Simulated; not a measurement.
The reference is B in a hypothetical metallic structure (space group Cmce, No. 64), relaxed at zero pressure; it is not the icosahedral, semiconducting boron found at ambient conditions.

```
B
1.0
    1.46896    -2.66222     0.00000
    1.46896     2.66222     0.00000
    0.00000     0.00000     3.26387
B
4
Direct
  0.34406   0.65594   0.59016
  0.65594   0.34406   0.40984
  0.84406   0.15594   0.90984
  0.15594   0.84406   0.09016
```

Cartesian axes are those of the cell as printed.

Computed with DFT with PBE, PAW potentials and a 420 eV plane-wave cutoff, spin-orbit coupling left out.

One change was made to it. Results:

| quantity | base | after |
|---|---|---|
| energy relative to the base (free energy F) | 0 meV/atom | +4.0 meV/atom |
| shortest interatomic distance | 1.762 Å | 1.747 Å |
| largest internal atomic displacement | – | 0.001 Å |
| band gap | zero | zero |
| pressure | 0.0 GPa | 7.6 GPa |

Question: Which change produced these results?
A) isotropic strain −0.91 %
B) strain tensor (xx, yy, zz, yz, xz, xy) = (+1.41, +1.71, +0.23, +1.15, −2.08, +0.21) %
C) uniaxial strain ε_xx = +2.44 %

Answer: A, isotropic strain −0.91 %. For comparison, the energy relative to the base in the other runs: uniaxial strain ε_xx = +2.44 % gives +6.4 meV/atom; strain tensor (xx, yy, zz, yz, xz, xy) = (+1.41, +1.71, +0.23, +1.15, −2.08, +0.21) % gives +21 meV/atom.

For a metal this mesh is rough: anisotropic stresses are uncertain by several tenths of a GPa, and small strain energies follow. Relaxations keep the symmetry of their start, so a distortion to a lower symmetry or another phase is not found.
